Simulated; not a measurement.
Several settings converged on GeTe (R3m, 2 atoms in the cell)

```
CELL_PARAMETERS angstrom
      2.10078     1.21288     3.69006
     -2.10078     1.21288     3.69006
      0.00000    -2.42577     3.69006
ATOMIC_POSITIONS crystal
  Ge 0.99675 0.99675 0.99675
  Te 0.52878 0.52878 0.52878
```

Base method: PBE (plane waves, PAW).

Base settings: basis.ecutwfc = 420 eV; kpoints.mp_grid.grid = 7 7 7; hamiltonian.xc = pbe; hamiltonian.pseudopotentials = {kind: paw} (the program's default PAW files); scf.occupations.method = fixed.

The count of work is k-points × plane waves × bands × iterations; it is no time. 

**The cutoff for other potential files**

Level: DFT, PBE, plane waves, harder PAW files (source: dft).

In this ladder: hamiltonian.pseudopotentials = {kind: paw, source: dft}.

The second cell is the first with its lattice scaled by 0.98.

The mesh stays at the base's, so the ladder's end is converged at best in this setting alone.

The first pressure column holds the program's estimate of the finite-basis (Pulay) stress, which hides part of the cutoff error; the other is without it.

Only quantities that move along the ladder and can be compared are tabulated.

| basis.ecutwfc | free energy less the last step's (meV/atom) | energy of the compressed cell less the first (meV/atom) | pressure (GPa) | pressure without the Pulay estimate (GPa) | largest difference of a force vector from the last step's (eV/Å) | count of work / last |
|---|---|---|---|---|---|---|
| 370 eV | 10176.92 | -45.38 | -0.85 | -252.61 | 0.032 | 0.11 |
| 450 eV | 2296.99 | 23.23 | 0.03 | -76.87 | 0.004 | 0.14 |
| 575 eV | 145.78 | 16.48 | 0.05 | -7.90 | 0.000 | 0.18 |
| 695 eV | 4.10 | 15.96 | 0.05 | -0.33 | 0.000 | 0.24 |
| 820 eV | 0.37 | 15.92 | 0.05 | 0.04 | 0.000 | 0.31 |
| 985 eV | 0.20 | 15.92 | 0.05 | 0.04 | 0.000 | 0.41 |
| 1230 eV | 0.10 | 15.91 | 0.05 | 0.04 | 0.000 | 0.64 |
| 1640 eV | 0.00 | 15.91 | 0.05 | 0.04 | 0.000 | 1.0 |

Coarsest basis.ecutwfc that holds the pressure within 0.1 GPa of the last step, with all finer ones: 450 eV, at 0.14 of the last step's count of work; the step before is off by 0.89 GPa.

Coarsest basis.ecutwfc that holds the forces within 0.01 eV/Å of the last step, with all finer ones: 450 eV, at 0.14 of the last step's count of work; the step before is off by 0.032 eV/Å.

Coarsest basis.ecutwfc that holds the energy of the compressed cell less the first within 0.2 meV/atom of the last step, with all finer ones: 695 eV, at 0.24 of the last step's count of work; the step before is off by 0.57 meV/atom.

The energy difference between the two cells stays within 1 meV/atom of the last step's from 575 eV on, the total only from 820 eV on: much of the error is common to both cells and cancels.

At the lowest cutoff the pressure without the Pulay estimate lies 253 GPa under the last step's, the usual sign of Pulay stress in an incomplete plane-wave basis.

**The density cutoff**

The mesh stays at the base's, so the ladder's end is converged at best in this setting alone.

Only quantities that move along the ladder and can be compared are tabulated.

```tsv
basis.ecutrho_ratio	free energy less the last step's (meV/atom)	pressure (GPa)
2	-14.18	0.49
3	-0.30	0.04
4	-0.01	0.03
5	0.00	0.03
6	0.00	0.03
8	0.00	0.03
10	0.00	0.03
12	0.00	0.03
16	0.00	0.03
```

Coarsest basis.ecutrho_ratio that holds the free energy within 0.5 meV/atom of the last step, with all finer ones: 3; the step before is off by 14 meV/atom.

Coarsest basis.ecutrho_ratio that holds the pressure within 0.1 GPa of the last step, with all finer ones: 3; the step before is off by 0.46 GPa.

On the base run: the starting cell comes from a database of computed structures (which also holds hypothetical and non-ambient phases and stackings), without a prior relaxation at this level. Its lattice was rescaled by up to half a per cent. One atom was moved a little off its site on purpose.

Keys are those of the program.
